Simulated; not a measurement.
Start of a relaxation of Ga2O3 (bixbyite start, 40-atom cell) (held in this type by symmetry, stable or not):

```yaml
crystal:
  lattice:
    - [-4.70000, 4.70000, 4.70000]
    - [4.70000, -4.70000, 4.70000]
    - [4.70000, 4.70000, -4.70000]
  atoms:
    - { symbol: Ga, position: [0.50000, 0.00000, 0.00000] }
    - { symbol: Ga, position: [0.50000, 0.50000, 0.50000] }
    - { symbol: Ga, position: [0.00000, 0.50000, 0.00000] }
    - { symbol: Ga, position: [0.00000, 0.00000, 0.50000] }
    - { symbol: Ga, position: [0.71680, 0.46680, 0.25000] }
    - { symbol: Ga, position: [0.75000, 0.28320, 0.53320] }
    - { symbol: Ga, position: [0.25000, 0.21680, 0.96680] }
    - { symbol: Ga, position: [0.53320, 0.75000, 0.28320] }
    - { symbol: Ga, position: [0.96680, 0.25000, 0.21680] }
    - { symbol: Ga, position: [0.78320, 0.03320, 0.75000] }
    - { symbol: Ga, position: [0.75000, 0.78320, 0.03320] }
    - { symbol: Ga, position: [0.46680, 0.25000, 0.71680] }
    - { symbol: Ga, position: [0.25000, 0.71680, 0.46680] }
    - { symbol: Ga, position: [0.03320, 0.75000, 0.78320] }
    - { symbol: Ga, position: [0.28320, 0.53320, 0.75000] }
    - { symbol: Ga, position: [0.21680, 0.96680, 0.25000] }
    - { symbol: O, position: [0.50730, 0.23760, 0.96390] }
    - { symbol: O, position: [0.46390, 0.22630, 0.45660] }
    - { symbol: O, position: [0.26970, 0.00730, 0.04340] }
    - { symbol: O, position: [0.03610, 0.49270, 0.76240] }
    - { symbol: O, position: [0.23030, 0.27370, 0.73760] }
    - { symbol: O, position: [0.45660, 0.46390, 0.22630] }
    - { symbol: O, position: [0.73760, 0.23030, 0.27370] }
    - { symbol: O, position: [0.99270, 0.95660, 0.73030] }
    - { symbol: O, position: [0.76970, 0.72630, 0.26240] }
    - { symbol: O, position: [0.54340, 0.53610, 0.77370] }
    - { symbol: O, position: [0.73030, 0.99270, 0.95660] }
    - { symbol: O, position: [0.96390, 0.50730, 0.23760] }
    - { symbol: O, position: [0.53610, 0.77370, 0.54340] }
    - { symbol: O, position: [0.26240, 0.76970, 0.72630] }
    - { symbol: O, position: [0.95660, 0.73030, 0.99270] }
    - { symbol: O, position: [0.23760, 0.96390, 0.50730] }
    - { symbol: O, position: [0.77370, 0.54340, 0.53610] }
    - { symbol: O, position: [0.49270, 0.76240, 0.03610] }
    - { symbol: O, position: [0.04340, 0.26970, 0.00730] }
    - { symbol: O, position: [0.76240, 0.03610, 0.49270] }
    - { symbol: O, position: [0.22630, 0.45660, 0.46390] }
    - { symbol: O, position: [0.27370, 0.73760, 0.23030] }
    - { symbol: O, position: [0.00730, 0.04340, 0.26970] }
    - { symbol: O, position: [0.72630, 0.26240, 0.76970] }
```

The numbers are results of PBE (plane waves to 420 eV, PAW), not measurements. No spin–orbit coupling. Its k-point mesh 3×3×3, Fermi–Dirac width 0.01 eV.

Held fixed: nothing of the cell; free forces relaxed under 0.03 eV/Å.

Question: What does it relax into, and how much energy is released?

Answer: The energy falls by 0.245 eV, and the end has space group Ia-3, which the start had and the run cannot lower.

```yaml
crystal:
  lattice:
    - [-4.70088, 4.70088, 4.70088]
    - [4.70088, -4.70088, 4.70088]
    - [4.70088, 4.70088, -4.70088]
  atoms:
    - { symbol: Ga, position: [0.50000, 0.00000, 0.00000] }
    - { symbol: Ga, position: [0.50000, 0.50000, 0.50000] }
    - { symbol: Ga, position: [0.00000, 0.50000, 0.00000] }
    - { symbol: Ga, position: [0.00000, 0.00000, 0.50000] }
    - { symbol: Ga, position: [0.71385, 0.46385, 0.25000] }
    - { symbol: Ga, position: [0.75000, 0.28615, 0.53615] }
    - { symbol: Ga, position: [0.25000, 0.21385, 0.96385] }
    - { symbol: Ga, position: [0.53615, 0.75000, 0.28615] }
    - { symbol: Ga, position: [0.96385, 0.25000, 0.21385] }
    - { symbol: Ga, position: [0.78615, 0.03615, 0.75000] }
    - { symbol: Ga, position: [0.75000, 0.78615, 0.03615] }
    - { symbol: Ga, position: [0.46385, 0.25000, 0.71385] }
    - { symbol: Ga, position: [0.25000, 0.71385, 0.46385] }
    - { symbol: Ga, position: [0.03615, 0.75000, 0.78615] }
    - { symbol: Ga, position: [0.28615, 0.53615, 0.75000] }
    - { symbol: Ga, position: [0.21385, 0.96385, 0.25000] }
    - { symbol: O, position: [0.50316, 0.23047, 0.95629] }
    - { symbol: O, position: [0.45629, 0.22582, 0.45312] }
    - { symbol: O, position: [0.27270, 0.00316, 0.04688] }
    - { symbol: O, position: [0.04371, 0.49684, 0.76953] }
    - { symbol: O, position: [0.22730, 0.27418, 0.73047] }
    - { symbol: O, position: [0.45312, 0.45629, 0.22582] }
    - { symbol: O, position: [0.73047, 0.22730, 0.27418] }
    - { symbol: O, position: [0.99684, 0.95312, 0.72730] }
    - { symbol: O, position: [0.77270, 0.72582, 0.26953] }
    - { symbol: O, position: [0.54688, 0.54371, 0.77418] }
    - { symbol: O, position: [0.72730, 0.99684, 0.95312] }
    - { symbol: O, position: [0.95629, 0.50316, 0.23047] }
    - { symbol: O, position: [0.54371, 0.77418, 0.54688] }
    - { symbol: O, position: [0.26953, 0.77270, 0.72582] }
    - { symbol: O, position: [0.95312, 0.72730, 0.99684] }
    - { symbol: O, position: [0.23047, 0.95629, 0.50316] }
    - { symbol: O, position: [0.77418, 0.54688, 0.54371] }
    - { symbol: O, position: [0.49684, 0.76953, 0.04371] }
    - { symbol: O, position: [0.04688, 0.27270, 0.00316] }
    - { symbol: O, position: [0.76953, 0.04371, 0.49684] }
    - { symbol: O, position: [0.22582, 0.45312, 0.45629] }
    - { symbol: O, position: [0.27418, 0.73047, 0.22730] }
    - { symbol: O, position: [0.00316, 0.04688, 0.27270] }
    - { symbol: O, position: [0.72582, 0.26953, 0.77270] }
```
